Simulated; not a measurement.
Troubleshooting the program: a failed run on CdI2 (P-3m1, 3 atoms in the cell). The aim is a self-consistent single point with DFT, PBEsol, plane waves, PAW files made with PBE.

Cell that was meant: a = 4.3459 Å, b = 4.3459 Å, c = 7.3971 Å, α = 90.00°, β = 90.00°, γ = 120.00°.

Part of the input:

Input:
```yaml
  pseudopotentials: { paw: { folder: ./paw }, kind: paw }
scf:
  occupations: { method: fixed }
  max_iter: 2
output:
  forces: true
  eigenvalues: true
```

Output, abridged:

```
SCF iter   1: F=—  HF=-23053.227335 eV  |F-HF|=—  |Δ(HF+E_count)|=         —  Δρ=5.84e-2  dr2=9.57e0  ethr=3.10e-3  ⟨swp⟩=12.8  Hψ=10313  notcnv=0
all-band conjugate gradients solve this SCF's bands
preconditioner: auto → Resta (q_TF=auto, 2.385 Å⁻¹)
SCF iter   2: F=—  HF=-23050.521412 eV  |F-HF|=—  |Δ(HF+E_count)|=    2.71e0  Δρ=1.15e-2  dr2=1.36e-1  ethr=3.10e-3  ⟨swp⟩=12.1  Hψ=7930  notcnv=0
Error: did not converge after 2 iterations: dr2 = 1.36e-1 (threshold 1.00e-7), under the density mixer `msr1`, which `scf.mixing.algorithm: auto` chose by the deck's other keys (type `scf.mixing.algorithm: msr1` to keep it); at k-index 0, counted from 0 in this SCF's own list of k-points, the highest band that the last eigensolve's fill by count filled, 4.591773 eV, and the lowest that it left empty, 6.765577 eV, lay 2.174e0 eV apart, the closest at any k-point: where those lie closer than the levels still move from one iteration to the next, and no symmetry of the run holds them equal, such a fill need not settle, and opposed starting moments at zero total moment, or else a [...]
```

Question: What is wrong, and how is it fixed?

Answer: The fault is an iteration limit that is too low. The loop is cut before its threshold is met, so whatever is printed at the end is not self-consistent. To fix it, raise the limit, or leave it to the default. The run ended unconverged after 2 iterations.

An input that runs soundly differs in these lines (not the only fix; some lines may just follow from the change or write a value another way):
```diff
-  max_iter: 2
```

With that input, the run converged in 8 iterations: free energy E − TS (on the zero of these files) -23050.5106 eV; top of the valence band (on the code's own zero) 4.62 eV; gap on the k-point mesh 2.26 eV; pressure -2.24 GPa; largest force (vector length) 0.398 eV/Å (DFT, PBEsol, plane waves, PAW files made with PBE).

On the sound input: the starting cell comes from a database of computed structures (which also holds hypothetical and non-ambient phases and stackings), without a prior relaxation at this level. Its lattice was rescaled by a random factor within 2.5 % of one. Spin-orbit coupling is off. The program's pressure includes its estimate of the finite-basis (Pulay) stress.
